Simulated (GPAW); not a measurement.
# Input and output of a self-consistent single point for a sheet of Te₂Pt (3 atoms in the cell) (GPAW)

Method: PBE, GPAW PAW datasets PBE (gpaw-data 1.0.1) (plane waves; GPAW 25.7.0).

Input as run:

```python
from ase import Atoms
from ase.units import GPa
from gpaw import GPAW, PW, FermiDirac

atoms = Atoms(['Pt', 'Te', 'Te'],
              cell=[[4.013565, 0.000000, 0.000000],
                    [-2.006783, 3.475850, 0.000000],
                    [0.000000, 0.000000, 17.263273]],
              positions=[[0.000000, 0.000000, 8.631637],
                         [-0.000002, 2.317234, 10.263275],
                         [2.006784, 1.158616, 6.999998]],
              pbc=True)

calc = GPAW(mode=PW(550),
            xc='PBE',
            kpts={'size': (8, 8, 1), 'gamma': True},
            occupations=FermiDirac(0.1),
            nbands=-9,
            convergence={'density': 1e-05, 'energy': 1e-05},
            symmetry={'symmorphic': False, 'tolerance': 0.0005},
            maxiter=100)

atoms.calc = calc

energy = atoms.get_potential_energy()
print('Energy (eV):', round(energy, 6))
forces = atoms.get_forces()
print('Forces (eV/Ang):')
print(forces.round(5))
stress = atoms.get_stress()
print('Stress (GPa, Voigt):', (stress / GPa).round(4))
```

Log, with long lists cut:

```
Input parameters:
  convergence: {density: 1e-05,
                energy: 1e-05}
  kpts: {gamma: True,
         size: (8, 8, 1)}
  maxiter: 100
  mode: {ecut: 550.0,
         name: pw}
  nbands: -9
  occupations: {fixmagmom: False,
                name: fermi-dirac,
                width: 0.1}
  symmetry: {symmorphic: False,
             tolerance: 0.0005}
  xc: PBE

species:
  Pt:
    name: Platinum
    Z: 78.0
    valence: 16
    core: 62
    charge: 0.0
    file: Pt.PBE.gz

    # Using partial waves for Pt as LCAO basis

  Te:
    name: Tellurium
    Z: 52.0
    valence: 6
    core: 46
    charge: 0.0
    file: Te.PBE.gz

    # Using partial waves for Te as LCAO basis

Reference energy: -869956.729635  # eV

Spin-paired calculation

Convergence criteria:
 Maximum [total energy] change in last 3 cyles: 1e-05 eV / valence electron
 Maximum integral of absolute [dens]ity change: 1e-05 electrons / valence electron
 Maximum integral of absolute [eigenst]ate change: 4e-08 eV^2 / valence electron
 Maximum number of scf [iter]ations: 100

Symmetries present (total): 12
Symmetries with fractional translations: 0
64 k-points: 8 x 8 x 1 Monkhorst-Pack grid + [1/16,1/16,0.000000]
10 k-points in the irreducible part of the Brillouin zone
       k-points in crystal coordinates                weights
   0:     0.00000000    0.00000000    0.00000000          1/64
   1:     0.12500000    0.00000000    0.00000000          6/64
   2:     0.25000000   -0.12500000    0.00000000          6/64
   [... 7 lines left out ...]

Wave functions: Plane wave expansion
  Cutoff energy: 550.000 eV
  Number of coefficients (min, max): 7036, 7093
  Pulay-stress correction: 0.000000 eV/Ang^3 (de/decut=0.000000)

Occupation numbers: Fermi-Dirac:
  width: 0.1000  # eV

Eigensolver

Densities:
  Coarse grid: 24*24*96 grid
  Fine grid: 48*48*192 grid
  Total Charge: 0.000000

Density mixing:
  Method: separate
  Backend: pulay
  Linear mixing parameter: 0.05
  old densities: 5
  Damping of long wavelength oscillations: 50

Hamiltonian:
  XC and Coulomb potentials evaluated on a 48*48*192 grid
  External potential:
    NoExternalPotential

XC parameters: PBE with 2 nearest neighbor stencil

Number of atoms: 3
Number of atomic orbitals: 20
Number of bands in calculation: 23
Number of valence electrons: 28
Bands to converge: occupied

Density initialized from atomic densities
  20 bands from LCAO basis set
  3 bands from random numbers

Atomic positions and initial magnetic moments

Positions:
   0 Pt     0.000000    0.000000    8.631637    ( 0.0000,  0.0000,  0.0000)
   1 Te    -0.000002    2.317234   10.263275    ( 0.0000,  0.0000,  0.0000)
   2 Te     2.006784    1.158616    6.999998    ( 0.0000,  0.0000,  0.0000)

Unit cell:
           periodic     x           y           z      points  spacing
  1. axis:    yes    4.013565    0.000000    0.000000    24     0.1448
  2. axis:    yes   -2.006783    3.475850    0.000000    24     0.1448
  3. axis:    yes    0.000000    0.000000   17.263273    96     0.1798

  Lengths:   4.013565   4.013566  17.263273
  Angles:   90.000000  90.000000 120.000001

Effective grid spacing dv^(1/3) = 0.1633

     iter     time        total  log10-change:
                         energy   eigst   dens
iter:   1 --:--:--   -13.947244
iter:   2 --:--:--   -13.811664   -1.30  -1.27
iter:   3 --:--:--   -13.547728   -1.59  -1.29
iter:   4 --:--:--   -13.469996   -2.15  -1.38
iter:   5 --:--:--   -13.489115   -2.01  -1.56
iter:   6 --:--:--   -13.445641   -2.59  -1.85
iter:   7 --:--:--   -13.436114   -2.87  -2.33
iter:   8 --:--:--   -13.435990   -3.43  -2.55
iter:   9 --:--:--   -13.434532   -3.34  -2.65
iter:  10 --:--:--   -13.434659   -3.86  -3.20
iter:  11 --:--:--   -13.434707c  -4.23  -3.31
iter:  12 --:--:--   -13.434732c  -4.45  -3.22
iter:  13 --:--:--   -13.434731c  -4.79  -3.48
iter:  14 --:--:--   -13.434715c  -5.09  -3.53
iter:  15 --:--:--   -13.434675c  -5.26  -3.63
iter:  16 --:--:--   -13.434686c  -5.67  -4.12
iter:  17 --:--:--   -13.434691c  -5.94  -4.25
iter:  18 --:--:--   -13.434692c  -6.24  -4.26
iter:  19 --:--:--   -13.434686c  -6.46  -4.29
iter:  20 --:--:--   -13.434684c  -6.78  -4.47
iter:  21 --:--:--   -13.434682c  -6.94  -4.51
iter:  22 --:--:--   -13.434683c  -7.32  -4.69
iter:  23 --:--:--   -13.434683c  -7.62c -4.80
iter:  24 --:--:--   -13.434682c  -7.87c -4.88
iter:  25 --:--:--   -13.434683c  -8.15c -5.08c

Converged after 25 iterations.

Dipole moment: (0.000000, -0.000000, 0.000003) |e|*Ang

Energy contributions relative to reference atoms: (reference = -869956.729635)

Kinetic:        -22.968529
Potential:      +16.787328
External:        +0.000000
XC:              -7.029990
Entropy (-ST):   -0.038243
Local:           -0.204370
SIC:             +0.000000
--------------------------
Free energy:    -13.453805
Extrapolated:   -13.434683

Showing only first 2 kpts
 Kpt  Band  Eigenvalues  Occupancy
  0    12     -0.59855    1.02381
  0    13     -0.59854    1.02378
  0    14      1.09348    0.00000
  0    15      1.09348    0.00000

  1    12     -1.14297    1.99179
  1    13     -0.71070    1.52597
  1    14      0.25886    0.00040
  1    15      0.91471    0.00000

Fermi level: -0.59379

Gap: 0.101 eV
Transition (v -> c):
  (s=0, k=0, n=13, [0.00, 0.00, 0.00]) -> (s=0, k=7, n=14, [0.50, 0.25, 0.00])
Direct/indirect transitions are different
Direct gap: 0.839 eV
Transition at: (s=0, k=3, n=13, [0.25, 0.00, 0.00])
Energy (eV): -13.434683

Forces in eV/Ang:
  0 Pt    0.00000    0.00000    0.00000
  1 Te   -0.00000   -0.00000   -1.84568
  2 Te    0.00000    0.00000    1.84568

Stress tensor:
     0.016386     0.000000     0.000000
     0.000000     0.016386     0.000000
     0.000000     0.000000     0.025082
Stress (GPa, Voigt): [2.6253 2.6253 4.0186 0.     0.     0.    ]
```

The run converged in 25 iterations. GPAW prints stress with tension positive.

The starting cell was generated: these elements placed on a structure prototype, without a prior relaxation; it need not be a known phase or ordering of this composition. Spin-orbit coupling is off. Spin polarisation is off. Forces in this geometry exceed 1 eV/Å. The log's line on a gap gives a spacing of levels on this mesh, which the program prints for metals too.

Cost on one core of a shared machine: roughly 70 s.
